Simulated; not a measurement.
The starting structures come from a database of crystals and need not be the phases stable at ambient conditions.

# Evanescent states of HfSe2 (P-3m1, CdI2 type, 3 atoms a cell, 24.3 Å³ an atom, 2 GPa at this level) along the normal of (110)

Calculation: r2SCAN (plane waves, PAW).

The gap is the functional's own. No spin-orbit coupling. Mid-gap values are those at the computed energy nearest the middle.

Energies count from the valence-band top; κ is the least over a 6×6 mesh across the current.

```
E (eV)  κ (1/Å)  where
------  -------  -----
0.03      0.043      Γ
0.07      0.058      Γ
0.12      0.070      Γ
0.17          …      Γ
0.23          …      Γ
0.28          …      Γ
0.33          …      Γ
0.38          …  off Γ
0.42          …  off Γ
0.47      0.072  off Γ
0.53      0.054  off Γ
0.57      0.019  off Γ
```

**Question.** Some entries are withheld; supply them.

**Answer.** 
- 0.17, κ (1/Å): 0.079
- 0.23, κ (1/Å): 0.087
- 0.28, κ (1/Å): 0.094
- 0.33, κ (1/Å): 0.100
- 0.38, κ (1/Å): 0.096
- 0.42, κ (1/Å): 0.085
